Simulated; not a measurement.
Cell and atoms of amorphous Si30N42 on hcp Ru (0001): The frame is taken from a snapshot of dynamics held at 300 K (mean kinetic temperature of the stretch 312 K), run with the CHGNet potential and a short-range wall. N atoms were pushed apart under 1.9 Å during the dynamics, to hinder bonds among them. The film was packed at a set density and make-up, and crystal atoms are held in the hot stages. The stretch lasted under a few ps.

```xyz
120
Lattice="8.1642 0.0000 0.0000 0.0000 9.4272 0.0000 0.0000 0.0000 19.5642" Properties=species:S:1:pos:R:3 pbc="T T T"
Ru     1.3513     0.7215     0.0140
Ru     8.0174     2.8627     0.4305
Ru     1.2305     5.3736     0.3214
Ru     8.1002     7.7401     0.2044
Ru     4.0204     0.7171     0.3427
Ru     2.6702     3.0418     0.4191
Ru     3.8525     5.6226    19.3573
Ru     2.4780     7.7869     0.2488
Ru     6.7829     0.6360    19.4348
Ru     5.2901     3.1062     0.1711
Ru     6.8468     5.2701     0.3623
Ru     5.3511     7.8460    19.4190
Ru     0.0379     1.3920     2.4914
Ru     1.2395     3.8635     2.6007
Ru     8.0533     6.3079     2.4554
Ru     1.3042     8.5290     2.3997
Ru     2.6255     1.3826     2.4395
Ru     4.0101     4.0405     2.3826
Ru     2.5103     6.2321     2.5029
Ru     4.0430     8.4805     2.5066
Ru     5.2799     1.6040     2.4343
Ru     6.7700     3.7143     2.5270
Ru     5.2438     6.3213     2.0359
Ru     6.5809     8.4924     2.3087
Ru     1.3548     0.7595     4.6269
Ru     8.0728     3.0822     4.8208
Ru     1.2218     5.5588     4.5892
Ru     8.0930     8.0472     4.7391
Ru     4.0661     0.8185     4.5283
Ru     2.6823     3.0613     4.4371
Ru     4.0017     5.5292     4.4242
Ru     2.7093     7.9094     4.6609
Ru     6.7035     0.8042     4.5103
Ru     5.3241     3.2441     4.7453
Ru     6.7528     5.5100     4.5003
Ru     5.4503     7.7041     4.7245
Ru     7.9175     1.4352     7.0112
Ru     1.0507     3.9121     6.9000
Ru     8.0758     6.3064     6.6309
Ru     1.2053     8.7093     6.9286
Ru     2.5684     1.6842     6.6658
Ru     3.8395     4.1918     6.6408
Ru     2.6709     6.3217     6.8066
Ru     4.0491     8.7159     6.9509
Ru     5.0922     1.7946     6.9995
Ru     6.6436     3.9328     6.9350
Ru     5.2323     6.3669     6.7709
Ru     6.5414     8.7215     6.9876
Si     2.8460     2.4117    13.1700
Si     4.4684     4.6698    14.9300
Si     5.7696     8.2598     9.2564
Si     4.7860     0.5569    15.4911
Si     1.6203     8.9987    12.4262
Si     0.8576     1.9388     8.9594
Si     6.1414     2.8291    16.7537
Si     0.6152     6.8664    14.4096
Si     3.2659     3.0540    16.8175
Si     0.7837     8.5286    16.9813
Si     6.8407     5.6984     8.5572
Si     5.7609     6.9221    13.2345
Si     1.8201     4.5095    10.7671
Si     3.3670     3.6679     8.8633
Si     0.7034     3.7294    13.4207
Si     1.0649     3.4848    18.2541
Si     3.7618     8.1637    17.5944
Si     0.2814     7.1813    10.2953
Si     2.6555     8.6872     9.5950
Si     6.3952     2.6526     9.1056
Si     7.1473     0.5500    11.3093
Si     5.0042     5.3999    10.4183
Si     5.8244     2.3009    13.2990
Si     7.5332     9.3890    14.2396
Si     3.6226     7.7497    14.2172
Si     2.0007     5.8004    16.7302
Si     7.0538     4.7011    11.5973
Si     4.4144     0.1711    11.7797
Si     0.8280     1.8257    15.7184
Si     7.6547     4.4717    15.8116
N      3.1511     6.5340    17.7672
N      6.5614     2.3434    18.3509
N      5.8906     4.4238    16.0124
N      2.6265     7.7491     8.0875
N      7.5639     1.7354     9.9721
N      1.5794     3.5018     9.3364
N      0.3255     5.1247    14.3427
N      3.0433     4.5093    15.8399
N      7.2568     7.6863    13.9566
N      1.5586     8.2176    10.9084
N      5.7131     6.1431    18.6444
N      7.1907     3.3856    12.7393
N      1.1634     7.1340    16.0784
N      7.8615     8.8423    18.2766
N      2.0192     0.6854     8.7022
N      3.3913     4.9627    10.2797
N      3.7884     3.5947    18.4578
N      5.7870     5.8210    11.8904
N      6.3090     4.2059    10.1015
N      0.4366     0.2348    15.6147
N      1.5194     2.4353    14.2683
N      0.4622     5.6527    11.2519
N      7.6149     2.7756    15.8262
N      5.4757     6.5310     9.1733
N      0.6339     4.8556    17.0832
N      1.7863     2.3442    17.0464
N      6.9733     8.4221    10.6207
N      4.5391     6.2355    14.3222
N      5.6309     1.3367    11.8762
N      1.9554     3.7359    12.2725
N      4.2774     3.2195    13.7718
N      0.1944     6.4932     8.7247
N      2.2227     9.0040    17.9008
N      4.5904     2.5275     8.9224
N      2.9428     0.7733    12.4679
N      1.9101     7.7977    13.7179
N      4.4799     1.9255    16.3295
N      6.0705     0.9116    14.4083
N      3.9443     8.5967    15.7793
N      4.6551     8.2389    12.8982
N      0.0761     0.3102    12.6497
N      4.2975     8.8973    10.1615
```

Level of theory: PBE, scalar-relativistic without spin-orbit coupling (plane waves to 420 eV, PAW). Sampling: a 2×2×1 Γ-centred mesh; Fermi-Dirac width 0.1 eV; no spin polarisation.

Problem. What static pressure (without the ions' kinetic part) does the frame have on this sampling and cutoff?

Solution. -1.16 GPa

Problem. Give the DFT forces beside those of the CHGNet potential, and the mean absolute difference of the components.

Solution. 
```tsv
atom	Fx	Fy	Fz	Fx CHGNet	Fy CHGNet	Fz CHGNet
Ru1	0.56	-0.60	0.80	0.34	-0.52	-0.20
Ru2	-1.58	0.76	-0.58	-0.63	-0.07	0.37
Ru3	-0.52	0.67	1.16	0.14	-0.14	0.03
Ru4	-0.33	-0.34	2.15	-0.38	-0.44	0.71
Ru5	0.01	-0.48	0.61	0.09	-0.31	0.22
Ru6	-0.37	0.41	0.12	-0.25	-0.11	0.02
Ru7	2.25	-2.71	1.18	0.72	-0.79	0.39
Ru8	0.56	-0.59	-0.25	0.64	0.22	0.01
Ru9	-1.17	-0.02	0.74	-0.46	0.11	0.31
Ru10	0.40	-0.75	0.37	0.07	0.00	-0.11
Ru11	-0.48	1.45	-0.93	-0.66	0.48	-0.60
Ru12	-0.20	0.16	0.44	-0.21	0.12	0.01
Ru13	-1.27	0.32	0.09	-0.65	-0.32	0.11
Ru14	-0.54	0.12	-1.37	-0.44	0.03	-0.47
Ru15	0.04	-0.93	0.09	-0.39	-0.22	0.43
Ru16	-0.77	0.93	-0.03	-0.48	0.38	0.11
Ru17	0.16	0.40	-0.92	-0.07	0.16	-0.46
Ru18	0.44	-0.92	0.60	0.38	-0.55	-0.28
Ru19	1.02	0.09	-0.99	0.42	0.01	-0.64
Ru20	-0.49	1.00	-0.57	-0.12	0.38	-0.36
Ru21	0.75	-0.28	-0.27	0.64	-0.09	-0.33
Ru22	-0.90	0.84	0.45	-0.45	0.49	0.45
Ru23	-0.01	-1.39	1.70	0.20	-0.60	0.51
Ru24	1.57	1.28	0.34	0.44	0.79	0.10
Ru25	-0.78	-0.04	0.74	-0.48	-0.09	0.55
Ru26	-0.32	-0.38	-0.70	0.06	-0.16	-0.20
Ru27	0.53	-0.78	0.90	0.50	-0.57	0.38
Ru28	-0.53	-1.16	-0.60	-0.16	-0.19	-0.51
Ru29	-0.30	-0.70	1.30	0.27	-0.52	0.88
Ru30	0.01	1.16	1.84	0.06	0.57	0.63
Ru31	0.34	0.49	0.83	0.19	0.52	0.01
Ru32	-0.63	-0.54	0.18	-0.24	0.05	0.46
Ru33	-0.53	-0.54	-0.07	-0.17	-0.08	0.23
Ru34	0.25	-0.65	-0.95	0.23	-0.51	-0.50
Ru35	-0.95	-0.38	0.94	-0.34	-0.18	0.08
Ru36	-0.75	2.36	-1.01	0.00	0.92	-0.66
Ru37	-0.60	1.56	-2.27	-0.34	0.55	-0.84
Ru38	1.57	0.27	-0.36	0.73	-0.09	-0.05
Ru39	0.70	1.42	0.11	0.04	0.85	0.31
Ru40	0.50	0.71	0.35	0.43	0.23	0.24
Ru41	-0.22	-1.08	0.57	-0.06	-0.34	0.71
Ru42	-0.26	-1.53	-0.59	-0.20	-0.97	0.38
Ru43	-1.00	-0.26	-1.36	-0.83	0.26	-0.35
Ru44	-0.54	-0.23	-1.75	-0.71	0.32	-0.62
Ru45	0.69	-0.51	-0.23	0.15	-0.19	0.33
Ru46	0.36	0.02	-0.73	0.14	-0.07	0.28
Ru47	0.49	-1.05	0.21	0.63	-0.59	0.20
Ru48	0.53	0.47	-1.19	0.23	0.04	0.43
Si49	-1.38	1.33	-0.62	-0.53	0.69	-0.32
Si50	0.21	-0.46	0.56	0.25	-1.03	0.14
Si51	-0.62	0.93	0.69	-0.05	0.38	0.10
Si52	0.81	0.50	-0.58	0.61	0.29	-0.26
Si53	-0.02	-0.03	0.64	0.14	0.22	0.48
Si54	-0.02	0.06	0.14	0.02	-0.13	-0.01
Si55	-1.03	-0.85	-0.56	-0.55	-0.61	0.02
Si56	-0.43	-0.04	0.42	-0.41	0.02	0.43
Si57	0.59	0.90	0.91	0.55	0.53	0.31
Si58	1.34	1.55	-0.31	0.62	1.04	0.14
Si59	0.60	-2.31	-0.31	0.12	-1.11	-0.62
Si60	-0.52	1.00	-0.56	-0.03	0.59	-0.12
Si61	-0.77	0.76	0.73	-0.64	0.20	0.58
Si62	-1.54	1.40	-0.07	-1.03	0.69	-0.52
Si63	-1.14	-1.06	-0.23	-0.72	-0.60	-0.10
Si64	-0.10	0.20	-1.94	0.02	0.55	-1.83
Si65	-0.38	0.52	0.17	-0.11	0.46	0.45
Si66	-1.22	0.59	0.82	-0.68	0.37	0.52
Si67	0.49	1.29	-1.18	0.14	0.70	-0.95
Si68	-2.16	1.78	-0.71	-1.22	0.76	-0.83
Si69	0.73	1.48	-1.29	0.32	0.74	-0.65
Si70	-0.70	0.42	-0.09	-0.66	0.33	-0.18
Si71	0.05	1.77	-0.79	-0.12	0.96	-0.34
Si72	0.12	-0.51	-0.93	-0.30	-0.23	-0.51
Si73	-0.34	-0.93	-0.08	-0.40	-0.51	0.15
Si74	1.19	-1.30	-0.14	0.79	-1.00	-0.03
Si75	1.42	-0.09	-0.30	0.99	-0.20	-0.14
Si76	-0.03	-2.39	-0.26	-0.20	-1.52	0.17
Si77	1.65	2.07	0.32	0.90	1.56	0.21
Si78	0.75	1.50	-0.33	0.42	0.72	-0.12
N79	-0.77	0.06	-0.88	-0.22	-0.38	-0.47
N80	0.36	0.43	0.47	-0.20	0.16	0.26
N81	-0.33	0.49	-0.35	-0.30	0.54	-0.24
N82	0.29	0.62	0.49	0.24	0.32	0.21
N83	0.71	-1.21	1.37	0.37	-0.57	0.69
N84	0.92	-0.58	0.31	0.36	-0.02	0.38
N85	-0.51	1.28	1.20	-0.35	0.90	0.65
N86	-0.26	0.36	1.03	-0.04	0.41	0.59
N87	-0.28	-1.96	0.76	-0.32	-1.56	0.40
N88	1.24	-0.08	-2.14	0.73	-0.26	-1.15
N89	0.09	-0.57	0.64	0.04	-0.20	0.52
N90	0.60	-0.19	1.11	0.14	-0.02	0.54
N91	-0.88	-0.16	-1.21	-0.74	0.01	-0.71
N92	-0.81	0.80	-0.95	-0.24	0.34	-0.77
N93	-0.19	-0.40	0.62	0.00	-0.30	0.37
N94	0.64	-0.75	-1.10	0.43	-0.01	-0.62
N95	0.61	0.42	-0.67	0.29	0.16	-0.34
N96	0.89	0.65	1.41	0.48	0.40	0.95
N97	0.05	0.45	-0.38	0.23	0.12	-0.02
N98	-1.15	-2.48	-0.12	-0.65	-1.72	-0.23
N99	-0.36	-0.23	0.24	-0.20	-0.10	0.06
N100	-0.95	-1.10	0.01	-0.44	-0.58	-0.28
N101	-1.11	-0.69	0.04	-0.85	-0.46	-0.04
N102	-0.73	0.10	0.19	-0.77	0.27	0.39
N103	-0.73	-1.37	1.66	-0.62	-0.48	1.09
N104	-1.09	-0.63	0.44	-0.42	-0.52	0.44
N105	0.32	-1.65	-1.35	0.36	-1.18	-1.03
N106	0.38	0.68	-0.39	0.29	0.88	-0.33
N107	0.79	-0.41	-0.62	0.62	-0.27	-0.47
N108	0.44	-1.18	-0.03	0.30	-0.88	-0.11
N109	2.91	-1.29	-0.86	2.16	-0.48	-0.50
N110	-0.44	0.28	1.19	0.06	0.46	0.53
N111	0.11	0.06	0.62	-0.25	0.00	0.53
N112	2.01	-1.80	0.54	1.39	-1.23	-0.04
N113	-0.31	0.97	0.01	-0.57	0.69	-0.14
N114	0.96	0.28	-1.19	0.92	0.13	-0.94
N115	1.88	1.71	1.19	0.94	1.28	0.95
N116	-0.08	-0.13	0.78	0.13	-0.02	0.32
N117	0.24	-0.38	-0.88	-0.05	-0.77	-0.86
N118	-0.13	0.45	0.39	-0.11	0.16	0.10
N119	-0.10	0.93	0.71	0.07	0.88	0.33
N120	-0.42	0.10	0.49	-0.51	0.29	0.12
```
(forces in eV/Å)
Mean absolute difference 0.390 eV/Å against an r.m.s. DFT component of 0.91 eV/Å.
